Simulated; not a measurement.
Start of a relaxation of (InP)6/(InAs)6 zinc blende (001) superlattice on InAs +3.0%:

```
CELL_PARAMETERS angstrom
      4.50908     0.00000     0.00000
      0.00000     4.50908     0.00000
      0.00000     0.00000    35.12403
ATOMIC_POSITIONS crystal
  In 0.00000 0.00000 0.00000
  P  0.50000 0.00000 0.04028
  In 0.50000 0.50000 0.08056
  P  0.00000 0.50000 0.12083
  In 0.00000 0.00000 0.16111
  P  0.50000 0.00000 0.20139
  In 0.50000 0.50000 0.24167
  P  0.00000 0.50000 0.28194
  In 0.00000 0.00000 0.32222
  P  0.50000 0.00000 0.36250
  In 0.50000 0.50000 0.40278
  P  0.00000 0.50000 0.44305
  In 0.00000 0.00000 0.48333
  As 0.50000 0.00000 0.52639
  In 0.50000 0.50000 0.56944
  As 0.00000 0.50000 0.61250
  In 0.00000 0.00000 0.65555
  As 0.50000 0.00000 0.69861
  In 0.50000 0.50000 0.74167
  As 0.00000 0.50000 0.78472
  In 0.00000 0.00000 0.82778
  As 0.50000 0.00000 0.87083
  In 0.50000 0.50000 0.91389
  As 0.00000 0.50000 0.95694
```

These are PBE (plane waves to 420 eV, PAW) values and carry that method's errors. Spin–orbit coupling is left out. Its k-point mesh 7×7×1, Fermi–Dirac width 0.01 eV.

Held fixed: cell quantities a, b, angles; free forces relaxed under 0.02 eV/Å.

Problem. What does it relax into, and how much energy is released?

Solution. The energy falls by 0.057 eV, and the end has space group P-4m2, which the start had and the run cannot lower.

```
CELL_PARAMETERS angstrom
      4.50908     0.00000     0.00000
      0.00000     4.50908     0.00000
      0.00000     0.00000    34.42062
ATOMIC_POSITIONS crystal
  In 0.00000 0.00000 0.00197
  P  0.50000 0.00000 0.04208
  In 0.50000 0.50000 0.08208
  P  0.00000 0.50000 0.12198
  In 0.00000 0.00000 0.16188
  P  0.50000 0.00000 0.20178
  In 0.50000 0.50000 0.24167
  P  0.00000 0.50000 0.28156
  In 0.00000 0.00000 0.32145
  P  0.50000 0.00000 0.36136
  In 0.50000 0.50000 0.40125
  P  0.00000 0.50000 0.44125
  In 0.00000 0.00000 0.48136
  As 0.50000 0.00000 0.52463
  In 0.50000 0.50000 0.56794
  As 0.00000 0.50000 0.61135
  In 0.00000 0.00000 0.65476
  As 0.50000 0.00000 0.69821
  In 0.50000 0.50000 0.74167
  As 0.00000 0.50000 0.78512
  In 0.00000 0.00000 0.82857
  As 0.50000 0.00000 0.87198
  In 0.50000 0.50000 0.91539
  As 0.00000 0.50000 0.95871
```
